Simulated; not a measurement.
The parent structure is LiF in the rock salt structure (space group Fm-3m, No. 225; a = 4.008 Å). Axes: x, y, z lie along the cube axes.

The values are results of Kohn–Sham DFT with the PBEsol functional, run with PAW and 420 eV plane waves, no spin-orbit coupling, not measurements.

Before the change:

```
Item                Result
-------------  -----------
Gap character  direct at Γ
Band gap           9.05 eV
```

The change: compressive biaxial strain of 1.67 % in the plane normal to [111], as in epitaxy on a mismatched substrate; the out-of-plane cell vector and the atoms relax.

Task: What happens to the gap character, ratio −ε⊥/ε∥, band gap and energy relative to the base?

Result: The gap character stays direct at Γ; the ratio −ε⊥/ε∥ comes out as 0.39; the band gap goes up by 0.20 eV (9.05 eV → 9.25 eV); the energy increases by 2.5 meV/atom.

Gaps are Kohn–Sham eigenvalue differences; semilocal functionals usually give less than the measured gap. Whether these cells are dynamically stable was not tested. Labels are those of the standard path for the cell's own space group.
